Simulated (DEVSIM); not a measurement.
System: Pt/ZrO2/SiO2/p-Si capacitor, at 300 K.

Layer 1 from the left is ZrO2, thickness (nm) 17.0. Layer 2 from the left is SiO2, thickness (nm) 0.650. Layer 3 from the left is Si, thickness (nm) 2400, Na (cm⁻³) 2.8e16.

Metal gate on the left, work function 5.6 eV. Fixed charge at the semiconductor interface 0 cm⁻² (in units of +e); interface traps 7.7e11 cm⁻² eV⁻¹, uniform in energy, neutral level at 0.3 of the gap above the valence band.

The device is made up for the run: typed textbook-type constants, with dimensions and the other settings drawn at random. Values at 300 K.

ZrO2: gap (eV) 5.7, affinity (eV) 2.6, permittivity 25. SiO2: gap (eV) 9, affinity (eV) 0.9, permittivity 3.9. Si: gap (eV) 1.124, affinity (eV) 4.05, permittivity 11.7, Nc (cm⁻³) 2.86e19, Nv (cm⁻³) 3.1e19.

DEVSIM, 1D Poisson equation in equilibrium, Boltzmann statistics, complete ionisation; no quantum confinement or tunnelling. Metal contacts follow the ideal Schottky-Mott rule: no Fermi-level pinning, no interface dipoles.

Question: What does the simulation give for the threshold voltage (band bending 2φF), the flat-band voltage?

Answer: threshold voltage (band bending 2φF) 1.52 V; flat-band voltage 0.59 V.
